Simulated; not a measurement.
CsCl-type TiCo was calculated with revPBE (plane waves, PAW).

Settings: plane-wave cutoff 520 eV, 18×18×18 k mesh, Fermi–Dirac smearing 0.05 eV, no spin polarisation, scalar-relativistic PAW data made under PBE.

Equation-of-state points:

| V (Å³/atom) | E − E_lowest (meV/atom) | P (GPa) |
|---|---|---|
| 12.560 | 28.38 | 11.96 |
| 12.827 | 12.17 | 7.55 |
| 13.095 | 2.94 | 3.58 |
| 13.362 | 0.00 | 0.00 |
| 13.629 | 2.74 | -3.23 |
| 13.896 | 10.59 | -6.14 |
| 14.164 | 23.06 | -8.76 |

Q: Fit the third-order Birch–Murnaghan equation and give B0 and B′.

A: V0 = 13.362 Å³/atom, B0 = 170 GPa, B′ = 4.2 (fit to the energies at full precision).

Measured, for comparison: bulk modulus 154 GPa, equilibrium volume per atom 13.43 Å³/atom (room temperature, not corrected to a static lattice; as tabulated in Yamada et al. (2019), arXiv:1910.09660). Computed (rounded) less measured: bulk modulus +10 %, equilibrium volume per atom -0.5 %. A static lattice is as a rule a little smaller and stiffer than an uncorrected measurement, which narrows the difference in the equilibrium volume per atom and would widen misses of the other sign.

The computed numbers hold no vibrational or temperature effects.

Cost on a shared machine: very roughly 30 core-seconds.
